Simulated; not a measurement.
Consider ZrO2 (space group P2_1/c, No. 14).

```yaml
crystal:
  lattice:
    - [5.18987, 0.00000, 0.00000]
    - [0.00000, 5.24188, 0.00000]
    - [-0.90466, 0.00000, 5.30184]
  atoms:
    - { symbol: Zr, position: [0.27576, 0.04379, 0.21002] }
    - { symbol: Zr, position: [0.72424, 0.54379, 0.28998] }
    - { symbol: Zr, position: [0.72424, 0.95621, 0.78998] }
    - { symbol: Zr, position: [0.27576, 0.45621, 0.71002] }
    - { symbol: O, position: [0.06497, 0.32630, 0.35005] }
    - { symbol: O, position: [0.93503, 0.82630, 0.14995] }
    - { symbol: O, position: [0.93503, 0.67370, 0.64995] }
    - { symbol: O, position: [0.06497, 0.17370, 0.85005] }
    - { symbol: O, position: [0.45100, 0.75674, 0.47552] }
    - { symbol: O, position: [0.54900, 0.25674, 0.02448] }
    - { symbol: O, position: [0.54900, 0.24326, 0.52448] }
    - { symbol: O, position: [0.45100, 0.74326, 0.97552] }
```

Cartesian axes are those of the cell as printed.

Level of theory: PBE, PAW, 420 eV (spin-orbit coupling left out).

Before the change:

| Quantity | Value |
|---|---|
| Valence-band top at Γ | 0.00, -0.19, -0.55 eV |
| Pressure | 0.00 GPa |
| Gap character | indirect, Γ → Y₂ |

It is then changed as follows: the cell is stretched by 2.93 % along x with no lateral relaxation, atoms relaxed at fixed cell.

Q: What happens to the valence-band top at Γ, pressure and gap character?

A: The valence-band top at Γ (three highest levels, from the VBM) becomes 0.00, -0.31, -0.49 eV (base: 0.00, -0.19, -0.55 eV); the pressure (mean of the normal stresses, compression positive) goes from zero to -5.16 GPa; the gap character becomes indirect, Γ → k = (0.400, 0, 0.200) in the run's primitive reciprocal basis (base: indirect, Γ → Y₂). That k is the lowest point sampled, on a 5×5×5 mesh, so the true minimum may lie somewhat away from it.

The changed cell carries an imposed strain. Stability against distortions was not tested.
